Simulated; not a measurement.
System: SnO (P4/nmm, No. 129, 8 atoms in the cell; start mp-545820). Method: r²SCAN (PAW).

Run with plane-wave cutoff 560 eV, 10×10×4 k mesh (along the axes of the cell as run), Fermi–Dirac smearing 0.01 eV, scalar-relativistic PAW data made under PBE.

Cell (relaxed at this level):

```cif
data_O2Sn2
_chemical_formula_sum 'Sn2 O2'
_space_group_name_H-M_alt 'P4/nmm :1'
_space_group_IT_number 129
_space_group_name_Hall 'P 4ab 2ab -1ab'
_cell_length_a 3.80748
_cell_length_b 3.80748
_cell_length_c 4.93962
_cell_angle_alpha 90.000
_cell_angle_beta 90.000
_cell_angle_gamma 90.000
loop_
_space_group_symop_operation_xyz
  'x, y, z'
  '-y+1/2, x+1/2, z'
  '-x, -y, z'
  'y+1/2, -x+1/2, z'
  'x+1/2, -y+1/2, -z'
  '-y, -x, -z'
  '-x+1/2, y+1/2, -z'
  'y, x, -z'
  '-x+1/2, -y+1/2, -z'
  'y, -x, -z'
  'x+1/2, y+1/2, -z'
  '-y, x, -z'
  '-x, y, z'
  'y+1/2, x+1/2, z'
  'x, -y, z'
  '-y+1/2, -x+1/2, z'
loop_
_atom_site_label
_atom_site_type_symbol
_atom_site_symmetry_multiplicity
_atom_site_Wyckoff_symbol
_atom_site_fract_x
_atom_site_fract_y
_atom_site_fract_z
_atom_site_occupancy
Sn1 Sn 2 c 0.50000 0.00000 0.26773 1
O1 O 2 b 0.50000 0.50000 0.50000 1
```
(The calculation used a cell of 8 atoms, the cell above doubled along c. This folds Z onto Γ, so the direct and Γ–Γ gaps are those of the folded bands and may join states that lie at different k points in the 4-atom cell.)

Problem. Give the computed band gap, smallest direct gap on the k points sampled and Γ–Γ gap.

Solution. 
- band gap = 0.37 eV
- smallest direct gap on the k points sampled = 1.99 eV
- Γ–Γ gap = 2.04 eV

Spin–orbit coupling is not included.

Static lattice: no zero-point or thermal effects.

A start named mp-… is a Materials Project structure, which need not be a measured phase.

The program is a first-principles code.
